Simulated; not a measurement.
Cell and atoms of amorphous Si24O49Ag2:

```
Ag2O49Si24
1.0
   10.64614    -0.16241     0.30777
   -0.16241    10.26538    -0.47938
    0.30777    -0.47938    10.33848
Si O Ag
24 49 2
Cartesian
  2.55022   0.96656   1.63709
  8.40850   0.45193   2.35721
  6.11733   7.23739   2.02163
  0.61218   6.56864   5.41396
  0.76283   4.00948   8.05171
  4.00155   9.42717   4.64764
  4.79255   6.79282   5.94183
  2.85790   4.75293   5.79979
  9.07161   4.73711   4.75049
  0.02447   9.86007  -0.08305
  3.20627  -0.32919   7.74659
  8.16416   3.44594   2.04878
  7.50088   7.49510   4.87381
  5.40417   4.13650   1.79635
  1.15492   9.31763   4.99410
  7.31973   3.75742   9.69920
  9.11786   0.02728   5.48226
  7.25382   6.79181   9.50638
  1.76537   1.49916   9.43592
 10.29255   6.76380   8.73403
  4.35313   7.72844   8.86535
  8.72519   2.72131   7.06135
  5.16035   9.96738   2.04893
  2.56345   3.49398   3.04501
  8.61105   1.18826   6.52086
  1.75522   9.17961   6.53019
  6.64467   3.44353   2.61377
  0.51239   7.89403   4.47745
 10.25720   3.11361   7.47775
  3.61620   6.91658   9.97613
  0.41832   7.96645   9.42356
  7.18120   7.29354   0.79175
  8.24285   8.86257   5.35864
  9.24809   9.72770   1.04584
  4.09488   0.45755   1.78295
  6.91654   7.66602   3.36837
  2.49470   1.95776   0.33380
  6.03490   7.77649   9.06440
  2.64283   3.61435   4.67978
 10.74721  -0.03598   5.64843
  2.17692   6.19748   5.48482
  1.72058   4.69218   2.38099
  3.67013   9.25305   8.61298
 10.76344   5.19705   9.11980
  8.20465   4.21384   0.56490
  9.06685   4.20486   3.18863
 10.61285   5.00062   5.18935
  2.61388   1.15823   8.09565
  8.71942   0.40701   3.95074
  2.46917   9.68905   4.08505
  5.66716   3.77509   0.19656
  8.75032   1.95931   1.82043
  8.70932   7.12997   8.84781
  1.12508   3.00317   9.29632
  5.43852   5.75409   2.08648
  5.20722  -0.07426   4.14322
  0.57378   0.39144   9.69278
  4.97367   8.36634   1.77800
  1.29962  10.00935   0.94480
  8.50093   6.23751   4.78344
 10.63386   6.84653   7.15895
  6.40219   7.04279   5.97648
  4.13616   7.12543   7.36082
  7.76756   2.85722   8.40123
  6.99967   5.22619   9.09423
  2.05097   1.93632   2.85374
  6.82340   0.16503   2.05249
  4.44848   5.18714   5.74218
  2.13148   4.26545   7.20514
  8.33484   3.72109   5.80227
  4.07356   3.49664   2.38716
  4.36274  -0.16564   6.60249
  4.27010   7.81106   4.74948
  2.62157   6.12906   1.06906
  0.09266   5.03696   0.89355
```

Methods: PBE, scalar-relativistic without spin-orbit coupling; r2SCAN, scalar-relativistic without spin-orbit coupling; HSE06, scalar-relativistic without spin-orbit coupling. Neutral PBE cell, which sets geometry, pressure and energy: sampling: a 2×2×2 Γ-centred mesh; Fermi-Dirac width 0.02 eV; no spin polarisation. Exact exchange is cut at the faces of this 10 Å cell, which leaves hybrid gaps a finite-size error.

Preparation: random packing, a CHGNet melt and quench, and a DFT relaxation. O atoms were pushed apart under 1.9 Å during the dynamics, to hinder bonds among them. The hot cell started wider than the set density and was brought back towards it in steps. It is the lowest in DFT energy of 2 quenches. It is a model cell: composition and starting density were chosen by hand, and all elements were melted together. No dispersion term was used. Its density started from a set value of 2.45 and ended at 2.47 g/cm³. The simulated quench (nominally 400 K/ps over its main leg) is rapid and tends to freeze in more defects than a deposited or slowly cooled glass has. Values belong to this one cell and scatter from quench to quench. Volume and shape were free in the relaxation.

Q: Give the pressure, the energy against reference phases and the spacing of the highest filled and lowest empty levels.

A: 
The pressure on a 2×2×2 Γ-centred mesh is 0.03 GPa and the largest force and stress component on that mesh (the relaxation ran on the zone centre alone) is 0.02 eV/Å and 0.0 GPa. The energy relative to alpha cristobalite + Ag2O (Pn-3m) (lowest mix at this level among the phases computed, not always the ambient ones) is 0.085 eV/atom. The level gap on a 2×2×2 Γ-centred mesh (PBE) is 2.87 eV and the level gap at the zone centre (PBE) is 2.87 eV. The level gap at the zone centre (r2SCAN) is 3.34 eV and the level gap at the zone centre (HSE06) comes out as 4.48 eV.

Q: At PBE and the zone centre, how localised are the states just below and above the Fermi level (participation number: the atoms over which a state spreads)?

A: The highest filled state is spread over 3.2 atoms' worth, largest on O30, with weights by element (charge in smoothed Voronoi cells) O 0.64, Ag 0.31, Si 0.04. The lowest empty state is spread over 8.1 atoms' worth, largest on Ag75, with weights by element (charge in smoothed Voronoi cells) O 0.47, Ag 0.42, Si 0.11.

At PBE the levels at the filled edge of the gap are localised (band-tail or defect states). The lowest empty level also gathers on few atoms, with much of its weight on Ag, so the level gap is not one between spread-out states of the glass network.

Cut-offs for bonds: Si-Si 2.60 Å, Si-O 1.90 Å, Si-Ag 2.82 Å, O-O 1.58 Å, O-Ag 2.53 Å, Ag-Ag 3.19 Å. Two cations that share two anions don't count as bonded, nor two that share one unless they lie closer than Si-Si 2.38 Å, Si-Ag 2.74 Å, Ag-Ag 3.10 Å.

Added carriers, by PBE, scalar-relativistic without spin-orbit coupling on the zone centre alone. Charged cells keep the cell fixed and stand in a uniform background, with no image correction, at a width of 0.01 eV; where the count is odd the moment is locked at 1 μB, unless the neutral cell bore moments. Each starts from the undistorted neutral geometry alone. PBE's self-interaction favours spread-out carriers, so it can miss traps that a hybrid finds.

Q: What happens at PBE when the cell takes an extra electron and the atoms relax?

A: Relaxation lowers the charged cell by 0.58 eV. The largest moves are Ag75 1.94 Å, Ag74 0.28 Å, O42 0.18 Å, O31 0.11 Å. The level that holds the added charge spreads over 3.7 atoms' worth, most on Ag75 (weight 0.50): a localised (trapped) carrier, which neighbours of that atom can share. Bonds broken: O42-Ag75. Made neutral again at that geometry, the cell lies +0.76 eV from the neutral start.

Q: What happens at PBE when the cell takes a hole and the atoms relax?

A: Relaxation lowers the charged cell by 0.31 eV. The largest moves are O30 0.19 Å, Ag74 0.12 Å, O42 0.12 Å, Si21 0.09 Å. The level that was emptied spreads over 5.1 atoms' worth, most on O30 (weight 0.31): a localised (trapped) carrier, which neighbours of that atom can share. No bond crosses its cut-off with a change of over 0.15 Å (metal-metal contacts aside). Made neutral again at that geometry, the cell lies +0.32 eV from the neutral start.
